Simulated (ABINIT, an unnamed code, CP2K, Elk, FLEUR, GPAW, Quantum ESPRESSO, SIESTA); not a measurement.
**One structure in several programs: SiC (P6_3mc, 4 atoms in the cell)**

Self-consistent single point, at a second geometry (lattice scaled by 0.98). First geometry:

```yaml
crystal:
  lattice:
    - [3.07351, 0.00000, 0.00000]
    - [-1.53676, 2.66174, 0.00000]
    - [0.00000, 0.00000, 5.04525]
  atoms:
    - { symbol: Si, position: [0.33333, 0.66667, 0.49960] }
    - { symbol: Si, position: [0.66667, 0.33333, 0.99960] }
    - { symbol: C, position: [0.33333, 0.66667, 0.87540] }
    - { symbol: C, position: [0.66667, 0.33333, 0.37540] }
```

Shared settings, as the unnamed code writes them: kpoints.mp_grid.grid = 6 6 4; scf.occupations.method = fermi_dirac; scf.occupations.width = 0.02 eV. Potentials and cutoffs stand in the table.

| code | model | ΔF from the first geometry (meV/atom) | pressure (GPa) | largest force (eV/Å) | gap on the mesh (eV) | cutoff |
|---|---|---|---|---|---|---|
| GPAW | PBE, GPAW PAW datasets PBE (gpaw-data 1.0.1) | 49.3 | – | 0.012 | 2.145 | 950 eV |
| SIESTA | GGA PBE, numerical atomic orbitals DZP, PseudoDojo PBE standard norm-conserving potentials (rewritten from UPF to PSML) | 54.0 | 22.78 | 0.033 | 2.153 | grid 300 Ry |
| ABINIT | PBE, norm-conserving pseudopotentials (PseudoDojo nc-sr-05 PBE standard) | 43.0 | 19.38 | 0.008 | 2.166 | 41 Ha |
| unnamed code | PBE, default PAW files | 42.9 | 19.19 | 0.006 | 2.158 | 420 eV |
| Quantum ESPRESSO | PBE, GBRV 1.5 ultrasoft (PBE) pseudopotentials | 42.3 | 19.12 | 0.006 | 2.165 | 40 Ry |
| FLEUR | PBE, all-electron FLAPW (FLEUR), scalar-relativistic valence | 44.2 | – | 0.007 | 2.165 | Kmax 4.5 1/bohr |
| Elk | PBE, all-electron FP-LAPW, Elk's shipped species files, default APW+lo basis | 49.6 | – | – | 2.161 | rgkmax 7 |
| CP2K | PBE, GPW, DZVP-MOLOPT-SR-GTH basis, GTH-PBE potentials (GTH_POTENTIALS) | 39.0 | 18.29 | 0.016 | 2.223 | grid 400 Ry |

A dash marks a value that a program does not give, or that is left out as unsure.

Gaps are read on the mesh.

The spread over the programs that give each value: ΔF from the first geometry within 15.0 meV/atom; pressure within 4.49 GPa; largest force within 0.027 eV/Å; gap on the mesh within 0.078 eV.

SIESTA and CP2K use small atom-centred bases, whose incompleteness enters pressures, forces and empty levels differently from a plane-wave cutoff. FLEUR and Elk treat all electrons, but the usual bases taken here (sphere radii, linearisation, local orbitals, empty states) were not tested for convergence, so the values are no reference for the others. The unnamed code's pressure is given at a fixed set of plane waves, as the other plane-wave codes print theirs; with its correction for the finite basis it is 19.48 GPa (the shift of 0.29 GPa shows how far the cutoff is from converged). The pressure of GPAW is left out: its cutoff lies under the one at which its stress was checked. In the pressure, SIESTA (by 3.59) lies more than 1 GPa from the median of the plane-wave programs.

The starting cell comes from a database of computed structures (which also holds hypothetical and non-ambient phases and stackings), without a prior relaxation at this level. For this run, on top of that: lattice scaled by 0.98.

Keys are those of the unnamed code.
